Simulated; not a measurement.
## Rh under a change: uniaxial strain ε_xx = −1.92 %

Consider Rh in the fcc (Cu type) structure (space group Fm-3m, No. 225; a = 3.832 Å; relaxed with 0.1 eV smearing). Axes: x, y, z lie along the cube axes.

Modification: the cell is compressed by 1.92 % along x with no lateral relaxation, atoms relaxed at fixed cell.

Calculations: unnamed code, PBE, PAW, cutoff 420 eV, no spin-orbit coupling, earlier PAW set. Γ-centred 29×29×29 mesh, Fermi–Dirac width 0.1 eV.

```csv
quantity,base,changed,shift
volume per atom,14.07 Å³,13.80 Å³,-0.27 Å³
space group,Fm-3m (No. 225),I4/mmm (No. 139),–
shortest interatomic distance,271.0 pm,268.4 pm,-2.6 pm
energy relative to the base (free energy F),0 meV/atom,+6.8 meV/atom,+6.8 meV/atom
"pressure (mean of the normal stresses, compression positive)",0.0 GPa,5.2 GPa,+5.25 GPa
band gap,zero,zero,–
"stress (xx, yy, zz, yz, xz, xy; compression positive)",–,"(8.3, 3.7, 3.7, 0.0, 0.0, 0.0) GPa",–
```

Final structure:

```
Rh
1.0
    0.00000     1.91608     1.91608
    1.87929     0.00000     1.91608
    1.87929     1.91608     0.00000
Rh
1
Direct
  0.00000   0.00000   0.00000
```

Stability against distortions was not tested. The final runs are not spin-polarised.
